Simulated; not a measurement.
Start of a relaxation of wurtzite BeO, (11-20) cell, strained to BN (held in plane at the lattice of BN):

```yaml
crystal:
  lattice:
    - [4.42457, 0.00000, 0.00000]
    - [0.00000, 4.22459, 0.00000]
    - [0.00000, 0.00000, 2.79316]
  atoms:
    - { symbol: Be, position: [0.00000, 0.00000, 0.00000] }
    - { symbol: O, position: [0.00000, 0.37600, 0.00000] }
    - { symbol: Be, position: [0.66667, 0.50000, 0.00000] }
    - { symbol: O, position: [0.66667, 0.87600, 0.00000] }
    - { symbol: Be, position: [0.50000, 0.00000, 0.50000] }
    - { symbol: O, position: [0.50000, 0.37600, 0.50000] }
    - { symbol: Be, position: [0.16667, 0.50000, 0.50000] }
    - { symbol: O, position: [0.16667, 0.87600, 0.50000] }
```

All values below come from PBE (plane waves to 420 eV, PAW). No spin–orbit coupling. Its k-point mesh 7×7×11, Fermi–Dirac width 0.01 eV.

Held fixed: cell quantities a, b, angles; free forces relaxed under 0.01 eV/Å.

Problem. What does it relax into, and how much energy is released?

Solution. The energy falls by 0.075 eV, and the end has space group Cmc2_1, which the start had and the run cannot lower.

```yaml
crystal:
  lattice:
    - [4.42457, 0.00000, 0.00000]
    - [0.00000, 4.22459, 0.00000]
    - [0.00000, 0.00000, 2.79990]
  atoms:
    - { symbol: Be, position: [0.00138, 0.99723, 0.00000] }
    - { symbol: O, position: [0.00956, 0.37877, 0.00000] }
    - { symbol: Be, position: [0.66529, 0.49723, 0.00000] }
    - { symbol: O, position: [0.65711, 0.87877, 0.00000] }
    - { symbol: Be, position: [0.50138, 0.99723, 0.50000] }
    - { symbol: O, position: [0.50956, 0.37877, 0.50000] }
    - { symbol: Be, position: [0.16529, 0.49723, 0.50000] }
    - { symbol: O, position: [0.15711, 0.87877, 0.50000] }
```
